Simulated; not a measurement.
Start of a relaxation of Ga(As,N,Bi) alloy cell Bi2Ga8As3N3 (zinc blende start), prepared with a machine-learned potential:

```
CELL_PARAMETERS angstrom
     -0.02272     5.40694     5.48602
      5.40694    -0.02272     5.48602
      5.57677     5.57677    -0.19152
ATOMIC_POSITIONS crystal
  Ga 0.02035 0.02035 0.93040
  Ga 0.99814 0.99814 0.58603
  Ga 0.04698 0.53255 0.90212
  Ga 0.03174 0.45833 0.53287
  Ga 0.53255 0.04698 0.90212
  Ga 0.45833 0.03174 0.53287
  Ga 0.50479 0.50479 0.98073
  Ga 0.44853 0.44853 0.56420
  Bi 0.11431 0.11431 0.16168
  N  0.13540 0.13540 0.63639
  As 0.11777 0.62601 0.12845
  N  0.14549 0.55786 0.62582
  As 0.62601 0.11777 0.12845
  N  0.55786 0.14549 0.62582
  Bi 0.63237 0.63237 0.15496
  As 0.62936 0.62936 0.60709
```

Method: PBE (plane waves to 420 eV, PAW). No spin–orbit coupling. Its k-point mesh 4×4×4, Fermi–Dirac width 0.01 eV.

Held fixed: nothing of the cell; free forces relaxed under 0.03 eV/Å.

**Question.** What does it relax into, and how much energy is released?

**Answer.** The energy falls by 0.413 eV, and the end has space group Cm, which the start had and the run cannot lower.

```
CELL_PARAMETERS angstrom
     -0.02048     5.47431     5.64121
      5.47431    -0.02048     5.64121
      5.46550     5.46550    -0.01696
ATOMIC_POSITIONS crystal
  Ga 0.02654 0.02654 0.95900
  Ga 0.98366 0.98366 0.62514
  Ga 0.03400 0.55024 0.90811
  Ga 0.03375 0.45336 0.53804
  Ga 0.55024 0.03400 0.90811
  Ga 0.45336 0.03375 0.53804
  Ga 0.49143 0.49143 0.95990
  Ga 0.44770 0.44770 0.54707
  Bi 0.12614 0.12614 0.17623
  N  0.13755 0.13755 0.64362
  As 0.12153 0.63432 0.12082
  N  0.14703 0.56350 0.62156
  As 0.63432 0.12153 0.12082
  N  0.56350 0.14703 0.62156
  Bi 0.61930 0.61930 0.12440
  As 0.62995 0.62995 0.58756
```
